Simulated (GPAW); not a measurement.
Input and output of a self-consistent single point for HgS (P3_221, 6 atoms in the cell) (GPAW).

Method: PBE, GPAW PAW datasets PBE (gpaw-data 1.0.1) (plane waves; GPAW).

The change in words: lattice scaled by 0.98. Reference geometry:
```xyz
6
Lattice="4.4307 0.0000 0.0000 -2.2154 3.8371 0.0000 0.0000 0.0000 9.7456" Properties=species:S:1:pos:R:3 pbc="T T T"
Hg     1.0702     0.0000     6.4971
Hg    -0.5351     0.9269     3.2485
Hg     1.6802     2.9103     0.0000
S      2.4080     0.0000     1.6243
S     -1.2040     2.0854     8.1213
S      1.0113     1.7517     4.8728
```

Reference input (self-consistent single point, DFT PBE, plane waves, GPAW PAW datasets PBE (gpaw-data 1.0.1)): mode = pw; ecut = 550 eV; xc = PBE; kpts = 5 5 2; mesh shift (steps) = 0 0 0; occupations.name = fermi-dirac; occupations.width = 0 eV; nbands = -6; convergence.density = 1e-05 e/electron; convergence.bands = -4; symmetry.symmorphic = false; symmetry.tolerance = 0.0005. This run's input differs from it in these lines:

```diff
@@ -5,5 +5,5 @@
 atoms = Atoms(['Hg', 'Hg', 'Hg', 'S', 'S', 'S'],
-              cell=[[4.430710, 0.000000, 0.000000],
-                    [-2.215355, 3.837107, 0.000000],
-                    [0.000000, 0.000000, 9.745590]],
+              cell=[[4.342096, 0.000000, 0.000000],
+                    [-2.171048, 3.760365, 0.000000],
+                    [0.000000, 0.000000, 9.550678]],
               scaled_positions=[[0.241550, 0.000000, 0.666667],
```

Output, abridged:

```
     iter     time        total  log10-change:
                         energy   eigst   dens
iter:   1 --:--:--   -17.443971   +0.07
iter:   2 --:--:--   -17.118121   -0.85  -1.26
iter:   3 --:--:--   -15.861844   -0.77  -1.30
iter:   4 --:--:--   -15.927967   -1.50  -1.64
iter:   5 --:--:--   -16.636429   -1.31  -1.70
iter:   6 --:--:--   -15.942407   -1.49  -1.73
iter:   7 --:--:--   -15.933352   -3.00  -2.31
iter:   8 --:--:--   -15.929048c  -3.54  -2.34
iter:   9 --:--:--   -15.941783c  -3.56  -2.61
iter:  10 --:--:--   -15.939403c  -4.41  -2.62
iter:  11 --:--:--   -15.940691c  -4.43  -2.66
iter:  12 --:--:--   -15.929024c  -2.97  -2.67
   [... 8 lines left out ...]
iter:  21 --:--:--   -15.928798c  -6.15  -3.57
iter:  22 --:--:--   -15.928729c  -5.47  -3.80
iter:  23 --:--:--   -15.928732c  -6.16  -4.04
iter:  24 --:--:--   -15.928732c  -7.27  -4.20
iter:  25 --:--:--   -15.928731c  -7.68c -4.25
iter:  26 --:--:--   -15.928731c  -8.00c -4.39
iter:  27 --:--:--   -15.928731c  -7.73c -4.48
iter:  28 --:--:--   -15.928731c  -8.23c -4.60
iter:  29 --:--:--   -15.928731c  -7.86c -4.67
iter:  30 --:--:--   -15.928731c  -7.79c -4.70
iter:  31 --:--:--   -15.928730c  -8.20c -5.09c
Converged after 31 iterations.

Dipole moment: (0.000000, 0.000000, 0.000000) |e|*Ang

Energy contributions relative to reference atoms: (reference = -1632040.195875)

Kinetic:        +82.518115
Potential:      -69.101370
External:        +0.000000
XC:             -23.084581
Entropy (-ST):   +0.000000
Local:           -6.260894
SIC:             +0.000000
--------------------------
Free energy:    -15.928730
Extrapolated:   -15.928730

Showing only first 2 kpts
 Kpt  Band  Eigenvalues  Occupancy
  0    34      3.54527    2.00000
  0    35      3.54530    2.00000
  0    36      5.49297    0.00000
  0    37      7.11479    0.00000

  1    34      3.56524    2.00000
  1    35      3.56527    2.00000
  1    36      6.31348    0.00000
  1    37      6.31349    0.00000

Fermi level: 4.52912

Gap: 1.928 eV
Transition (v -> c):
   [... lines left out ...]
Direct gap: 1.948 eV
   [... lines left out ...]
  0 Hg    0.03799   -0.00000    0.00000
  1 Hg   -0.01899    0.03290    0.00000
  2 Hg   -0.01899   -0.03290    0.00000
  3 S    -0.58409    0.00000    0.00000
  4 S     0.29205   -0.50584    0.00000
  5 S     0.29205    0.50584    0.00000

Stress tensor:
    -0.017350     0.000000     0.000000
     0.000000    -0.017350    -0.000000
     0.000000    -0.000000    -0.027451
Stress (GPa, Voigt): [-2.7797 -2.7797 -4.3981 -0.      0.      0.    ]
```

The run converged in 31 iterations. GPAW prints stress with tension positive. Against the reference run the free energy goes up by 16.1 meV/atom, the pressure goes from -0.07 to 3.32 GPa, the largest force goes from 0.008 to 0.584 eV/Å and the gap on the mesh goes from 1.711 to 1.928 eV.

The starting cell comes from a database of computed structures (which also holds hypothetical and non-ambient phases and stackings), without a prior relaxation at this level. For this run, on top of that: lattice scaled by 0.98. Spin-orbit coupling is off. With a pressure of about 3 GPa the cell is away from its equilibrium volume at this level.

Cost on one core of a shared machine: roughly 90 s.
